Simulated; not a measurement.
**A short convergence ladder for MoSe2 (R3m, 3 atoms in the cell)**

```
MoSe2
1.0
    1.65177     0.95365     6.82549
   -1.65177     0.95365     6.82549
    0.00000    -1.90730     6.82549
Mo Se
1 2
Cartesian
  0.00000   0.00000  13.70289
  0.00000   0.00000   8.47412
  0.00000   0.00000   5.18184
```

Base method: PBEsol, default PAW files made with PBE (plane waves).

Base settings: basis.ecutwfc = 420 eV; kpoints.mp_grid.grid = 9 9 9; hamiltonian.xc = pbesol; hamiltonian.pseudopotentials = {kind: paw} (the program's default PAW files); scf.occupations.method = fermi_dirac; scf.occupations.width = 0.02 eV.

**The width of Fermi-Dirac smearing**

The mesh stays at the base's, so the ladder's end is converged at best in this setting alone.

Only quantities that move along the ladder and can be compared are tabulated.

```csv
scf.occupations.width,free energy less the last step's (meV/atom),pressure (GPa),largest difference of a force vector from the last step's (eV/Å)
1 eV,-743.12,8.25,1.339
0.5 eV,-92.99,0.90,0.330
0.2 eV,-1.55,-0.91,0.015
0.1 eV,0.00,-0.96,0.000
```

Widest scf.occupations.width that holds the forces within 0.02 eV/Å: not settled: the last two steps still differ by 0.015 eV/Å, over half the tolerance, so the ladder does not show it.

Widest scf.occupations.width that holds the free energy within 5 meV/atom of the last step, with all finer ones: 0.2 eV; the step before is off by 93 meV/atom.

Widest scf.occupations.width that holds the pressure within 1 GPa of the last step, with all finer ones: 0.2 eV; the step before is off by 1.9 GPa.

On the base run: the starting cell comes from a database of computed structures (which also holds hypothetical and non-ambient phases and stackings), without a prior relaxation at this level. Its lattice was rescaled by up to half a per cent. One atom was moved a little off its site on purpose. In the base run, forces exceed 1 eV/Å. The program's pressure includes its estimate of the finite-basis (Pulay) stress.

Keys are those of the program.
